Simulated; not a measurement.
Adsorption energy and surface dipole of H2 on the (0001) surface of alpha quartz (every outer O closed by H; a constructed slab, bottom: O), one in a cell of 22 Å², started at the site 'top O', worked from the runs' numbers; total energies count from the potentials' own zero.

Host crystal: alpha quartz, with a band gap (PBE, scalar-relativistic without spin-orbit coupling).

All values below come from PBE with D3(BJ) dispersion (plane waves to 420 eV, PAW).

Slab: 23 atoms, 9.4 Å thick at the start with caps and adatoms under the adsorbate (thin: gaps and levels are the slab's own); k 5x5x1, smearing 0.01 eV, dipole-corrected; 10 atoms held, the rest relaxed; no symmetry held; no spin, no spin-orbit, no U. At the end no host atom lies within bonding distance. In D3-corrected PBE this state lies 0.04 eV over the lowest of the starts that converged ('top H #2').

```tsv
quantity	value
slab with the adsorbate	-10103.024 eV
clean slab, same cell and mesh	-10071.235 eV
reference, H2(g)	-31.747 eV
area of the cell	21.83 Å²
change of the step from the bottom to the top vacuum level	0.051 eV
```

### Question
What is the adsorption energy against this reference?

### Answer
E(slab + adsorbate) − E(slab) − E(reference) = -0.04 eV, so in this state the adsorbate is more stable than in the reference, at a coverage of 4.58 a nm².
